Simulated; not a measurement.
A bare Mg wire along [11-20], 19 atoms a period, relaxed period 3.080 Å, atoms relaxed at each strain.

```json
[
 {"strain": "-0.015", "energy (meV a period)": "+23.3", "axial force (nN)": "-1.66"},
 {"strain": "+0.015", "energy (meV a period)": "+22.7", "axial force (nN)": "+1.51"}
]
```

Method: PBE (plane waves to 420 eV, PAW). Mesh 1×1×20. No spin polarisation. It repeats along c; a and b span vacuum. An idealised model, cut from the bulk lattice. Symmetry and one short period hold its shape; lower forms weren't sought. Buckling under compression is shut out by symmetry and the short period. Energies are free energies at a Fermi–Dirac width of 0.05 eV, from the unstrained cell.

Largest distance between nuclei across the axis 11.6 Å.

### Question
Work out the axial stiffness dF/dε in two ways, and what it means for a modulus.

### Answer
From the forces: (+1.51 − (-1.66))/0.030 = 106 nN. From the energies: (E₊ + E₋)/(ε² c) = 0.0460 eV/(0.015² × 3.080 Å) = 66.4 eV/Å = 106 nN. The two agree to within 1 %. A modulus needs an area, which is a convention at this size: a disc as wide as the nuclei (11.6 Å) gives 100 GPa, one 2.5 Å wider 68 GPa.
